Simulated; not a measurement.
## A computed series for BP: point defects

Consider a 24-atom supercell of BP in the zinc blende structure (space group F-43m, No. 216; a = 4.520 Å) at its relaxed geometry.

One neutral defect a cell, atoms relaxed at fixed cell.

The values are results of PBEsol (PAW, without spin-orbit coupling), not measurements.

```csv
change,gap of the supercell,pressure,largest displacement of a host atom from its site in the perfect cell,total moment of the cell
perfect supercell,1.21 eV,0.0 GPa,–,–
S on a P site,zero,-0.4 GPa,0.03 Å,0.0 μB
P vacancy,0.51 eV,2.7 GPa,0.74 Å,1.0 μB
"Re on a B site, symmetric start",0.30 eV,9.2 GPa,0.25 Å,0.0 μB
"Li interstitial (started 1.96 Å from the nearest host atom), symmetric start",zero,3.9 GPa,0.13 Å,0.0 μB
```

The magnetic state is the one reached from the starting moments; the real material's order can differ, and small cells can't hold many antiferromagnetic ones. The cell is small, so the values are those of an ordered compound at a high defect concentration; dilute-limit values will differ. A case with no gap was solved on a k-mesh chosen for an insulator, which is coarse for it. Defects with a symmetric start kept the site's symmetry and may sit on a saddle; the others started slightly shaken. Spin-orbit coupling, missing from the scalar runs, can matter with Re. Starting moments died away, wholly or in part, for S on a P site, P vacancy, Re on a B site and Li interstitial (started 1.96 Å from the nearest host atom); another magnetic solution may exist. The gap of the P vacancy, the only case with a net moment, joins edges of opposite spin (a spin-flip gap).
